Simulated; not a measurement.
Consider a 32-atom cell of (Al,Ti)N started in the rock salt structure, site fractions Al 0.625, Ti 0.375, short-range order -0.07 in the first shell of the mixed sites (0 is random, a negative value favours unlike neighbours), space group Fmmm at the end, an ordered arrangement that its symmetry holds. Its start:

```xyz
32
Lattice="-4.1582 4.1581 4.1581 4.1582 -4.1656 4.1656 4.1582 4.1656 -4.1656" Properties=species:S:1:pos:R:3 pbc="T T T"
Ti     4.1582     2.1195    -2.0154
Al     4.1578    -0.0396     0.0049
Al     4.1581    -2.0781     2.0438
Al     1.9961     4.1704    -2.0778
Ti     0.0001     0.0669     0.0362
Ti     2.0789     2.0821    -0.0019
Al     2.1623     0.0047     2.0877
Al     4.1581     2.0755     2.1228
Ti     2.0793    -2.0838     4.1638
Al    -0.0004     4.2049    -0.0070
Ti     0.0000     2.0417     2.0185
Al     2.0792     4.1618     2.0830
Ti     0.0001    -0.0647     4.1241
Al     2.0790     2.0775     4.1617
Al    -2.0792     4.1617     2.0830
Al    -2.0792     2.0771     4.1616
N      2.1516     0.0674     4.1585
N     -2.1518     2.0771     2.1506
N      2.0068     4.2330    -0.0068
N     -0.0001     2.1193     4.2007
N      2.1519     2.0765     2.1505
N     -0.0001    -0.0098     6.2376
N      0.0000     6.1985    -0.0511
N      2.1515    -0.0713    -0.0031
N      0.0007     4.1576     2.0695
N      2.1510    -2.0847     2.0120
N      6.1651    -0.0712    -0.0034
N      0.0000     2.1852    -0.1070
N      2.0074     2.0802    -2.1536
N     -0.0007    -0.0051     2.0767
N      4.1582     1.9753     0.1030
N      4.1588    -0.0083     2.0739
```

The mixing enthalpy is taken against the end members in the rock salt type (which need not be the stable form of AlN), relaxed in the same cell and mesh.

Method: PBE (plane waves to 420 eV, PAW). Scalar-relativistic, without spin–orbit coupling; the runs are not spin-polarised. Its k-point mesh 4×4×4, Fermi–Dirac width 0.05 eV.

```json
[
 {"end member": "AlN", "weight": "0.625", "volume per atom (Å³)": "8.43"},
 {"end member": "TiN", "weight": "0.375", "volume per atom (Å³)": "9.58"}
]
```

Q: Predict the alloy's volume, bond lengths and mixing enthalpy.

A: 
- volume per atom = 8.96 Å³
- Al–N bonds = 2.054 Å on average, from 1.979 to 2.167 (60)
- N–Ti bonds = 2.118 Å on average, from 2.019 to 2.173 (36)
- mixing enthalpy per site of the mixed sublattice = 214 meV
- departure of the mean lattice parameter from Vegard's line = +0.4 %
